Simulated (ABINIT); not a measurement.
**σxx against uniaxial strain in zinc-blende BN (space group 216): C11 (ABINIT, PBEsol)**

```xyz
2
Lattice="0.0000 1.8038 1.8038 1.7768 0.0000 1.8038 1.7768 1.8038 0.0000" Properties=species:S:1:pos:R:3 pbc="T T T"
B      0.0000     0.0000     0.0000
N      2.6651     2.7057     2.7057
```

Method of the run: PBEsol, norm-conserving pseudopotentials (PseudoDojo nc-sr-04 PBEsol standard) (plane waves; ABINIT). Settings: pseudos = [B.upf, N.upf]; ecut = 110 Ry; occopt = 3; tsmear = 0.00036749 Ha; ngkpt = 18 18 18; nshiftk = 1; shiftk = 0 0 0; potentials = PseudoDojo nc-sr-04 PBEsol standard; nband = 9; kptopt = 1; nstep = 100; tolvrs = 1e-12. The cell above is the first row's. The rows stretch one cube axis (x) by the strain ε and hold the other two. Stress is positive in tension. In all rows fractional positions and the k mesh are held.

| ε (%) | σxx (GPa) |
|---|---|
| -1.5 | ? |
| -1.0 | -7.99 |
| -0.5 | -3.97 |
| 0.0 | 0.01 |
| 0.5 | 3.95 |
| 1.0 | 7.84 |
| 1.5 | 11.69 |
| 2.0 | 15.50 |

Taking a parabola for σxx over the 7 complete rows: Least squares gives σxx = 0.011 + 7.9157·ε - 0.0857·ε². Residuals (row less fit): 0.000, -0.002, -0.001, 0.003, -0.001, -0.002, 0.000; standard error 0.002 (degrees of freedom: 4). The slope at ε = 0, 7.9157 GPa per cent, gives C11 ≈ 100 × 7.9157 = 792 GPa, for the static lattice.

Question: What does the fit predict for σxx at ε = -1.5, and how far is the calculated value from it?

Answer: σxx = 0.011 + 7.9157 × (-1.5) - 0.0857 × (-1.5)² = -12.055 GPa. The calculation gives -12.06 GPa, which the fit meets to the printed digits. The row lies outside the fitted rows, so this is an extrapolation.

Carrying the step between the two nearest rows on in a straight line would have given -12.01, off by 0.05; series whose last step already gives the withheld value aren't shown. The reference cell has the volume at which an earlier scan in this program and functional put its minimum by a fit. The runs keep the symmetry of the cell, so they don't test it for distortions. The unstrained cell stands at a pressure of -0.01 GPa, and the constants belong to that pressure. By symmetry this strain leaves no force on the atoms; the largest in the rows is 0.000 eV/Å. Cutoffs and mesh are single choices, not tested for convergence of this quantity. Series with a scatter that would blur these digits, or in which a gap closes, are not shown. Strain series were run only where this level's volume lies within 10 % of a first guess from the measured size.
